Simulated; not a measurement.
## Migration barriers: interstitial O in wurtzite ZnO, neutral cell

Defect migration in wurtzite ZnO: interstitial O, neutral cell. All values below come from PBE, PAW (plane waves to 420 eV).

72-site cell at the relaxed PBE lattice, one k-point at (0.125, 0.250, 0.250), smearing 0.01 eV, spin-restricted, no finite-size correction. No zero-point or tunnelling terms. The charge state is imposed; whether it is stable for some Fermi level was not computed. Sites that were not tried may lie lower.

Barriers: single points on a 2×2×2 k-point mesh shifted by half a step along c at the bands' geometries.

```csv
Route,Start site over the lowest site run (eV),Hop (Å),Forward barrier (eV),Backward barrier (eV),Neighbours at the start,Neighbours at the saddle,Saddle order,"Forward, on the band's own sampling (eV)"
"a concerted move, in which O travels most",0.00,1.20,0.23,0.23,O at 1.48; 2 Zn at 1.95 Å,"O at 1.52; Zn at 1.94, Zn at 2.13, Zn at 2.18 Å",first order,0.27
"a concerted move, in which O travels most",0.00,1.15,0.23,0.23,O at 1.47; 2 Zn at 1.95 Å,"O at 1.54; Zn at 1.94, Zn at 2.12, Zn at 2.18 Å",first order,0.21
"a concerted move, in which O travels most (a rearrangement that moves the defect's centre by under 1 Å)",0.00,1.03,0.23,0.23,O at 1.47; 2 Zn at 1.95 Å,"O at 1.53; Zn at 1.97, Zn at 2.11, Zn at 2.14 Å",first order,0.26
```

Paths come from climbing-image nudged elastic band runs. The interstitial is an O–O pair that stays bonded at each saddle, as when such a pair turns. These steps weren't shown to join into a path through the crystal, so 0.23 eV shouldn't be read as the barrier to long-range diffusion.  

The whole set of runs took around 3 core-hours (rough).
